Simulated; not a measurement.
Consider a periodic stack without vacuum, bcc W (1 1 0) on 3C silicon carbide (1 1 0) (film strained to the substrate, faces as cut): substrate slab C10Si10, film W8, surface cells [[0, -1], [1, -1]] and [[-2, -1], [-2, -2]], film strained by -2.7 and -2.7 %, faces CSi/CSi and W/W as cut (like faces can put a slab off its formula). Its start:

```xyz
28
Lattice="3.0971 0.0000 -0.0404 3.0971 4.3800 -0.0420 -1.1170 -0.0084 24.6814" Properties=species:S:1:pos:R:3 pbc="T T T"
C      0.5044     1.2000     0.7663
C      2.1047     3.4944     2.4755
C      0.5961     1.2819     3.9852
C      2.1712     3.4687     5.5372
C      0.6473     1.2760     7.0923
C      2.2128     3.4645     8.6221
C      0.6713     1.2755    10.1770
C      2.2286     3.4705    11.7283
C      0.6954     1.3046    13.2372
C      2.2739     3.3932    14.9512
Si     0.5531     0.1927     2.4472
Si     2.0566     2.4415     0.8845
Si     0.6227     0.1801     5.5491
Si     2.1441     2.3714     3.9986
Si     0.6644     0.1749     8.6346
Si     2.1962     2.3663     7.0791
Si     0.6794     0.1799    11.7154
Si     2.2204     2.3673    10.1645
Si     0.7235     0.2543    14.8314
Si     2.2448     2.3849    13.2704
W      3.8452     2.3989    16.3491
W      2.3011     0.2323    16.8582
W      0.7935     0.3024    19.1569
W      2.3403     2.4815    18.8675
W      3.9436     2.4918    21.2001
W      2.3971     0.2885    21.4939
W      0.9026     0.1961    24.0060
W      2.4492     2.4073    23.5015
```

The start was prepared with a machine-learned potential, and the result is one local minimum, with the in-plane cell held and forces under 0.04 eV/Å; the film can end far from its bulk form.

Method: PBE (plane waves to 420 eV, PAW). Spin–orbit coupling is left out; the runs are not spin-polarised. Its k-point mesh 12×7×1, Fermi–Dirac width 0.05 eV.

Question: Predict the relaxed interface.

Answer: 
- period = 24.73 Å
- gaps between the outermost planes at the two interfaces = 1.88 and 1.88 Å
- Si–W contacts across the interfaces within 1.22 times the sum of covalent radii = 8, mean 2.77 Å
- C–W contacts across the interfaces within 1.22 times the sum of covalent radii = 6, mean 2.57 Å
- estimate of the barrier = withheld, since the Fermi level falls at or inside a band of the host, which a slab this thin can't settle
